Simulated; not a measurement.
Base system: CdSe in the wurtzite structure (space group P6_3mc, No. 186; a = 4.383 Å, c = 7.154 Å). Axes: x lies along a and z along c of the hexagonal cell.

(Cell as relaxed with PBE.)

Levels (PAW): PBE (420 eV, no spin-orbit coupling); r2SCAN (500 eV, scalar-relativistic without spin-orbit coupling).

Each level relaxes its own structure.

```tsv
base	PBE	r2SCAN
volume per atom	29.75 Å³	28.86 Å³
lattice parameter a	4.383 Å	4.340 Å
band gap	0.54 eV	1.11 eV
```

One thing is altered: strain tensor (xx, yy, zz, yz, xz, xy) = (+1.83, −0.38, −0.59, −1.88, +1.23, +0.62) %; the atoms relax in the strained cell.

```json
[
 {"quantity": "pressure (mean of the normal stresses, compression positive)", "PBE": "-0.38 GPa", "r2SCAN": "(withheld)"},
 {"quantity": "largest internal atomic displacement", "PBE": "0.044 Å", "r2SCAN": "(withheld)"},
 {"quantity": "energy relative to the base (free energy F)", "PBE": "+3.9 meV/atom", "r2SCAN": "(withheld)"},
 {"quantity": "shortest interatomic distance", "PBE": "2.681 Å", "r2SCAN": "(withheld)"}
]
```

Q: Given the PBE results, estimate those of r2SCAN.

A: 
- pressure (mean of the normal stresses, compression positive), r2SCAN: -0.45 GPa
- largest internal atomic displacement, r2SCAN: 0.046 Å
- energy relative to the base (free energy F), r2SCAN: +3.9 meV/atom
- shortest interatomic distance, r2SCAN: 2.658 Å

PBE's pressure lies 0.07 GPa above r2SCAN's; PBE's shortest interatomic distance lies 0.0237 Å above r2SCAN's (0.9 %); the two agree on the energy relative to the base. Neither level is exact; r2SCAN is the comparison here, not a measurement.

Whether these cells are dynamically stable was not tested.
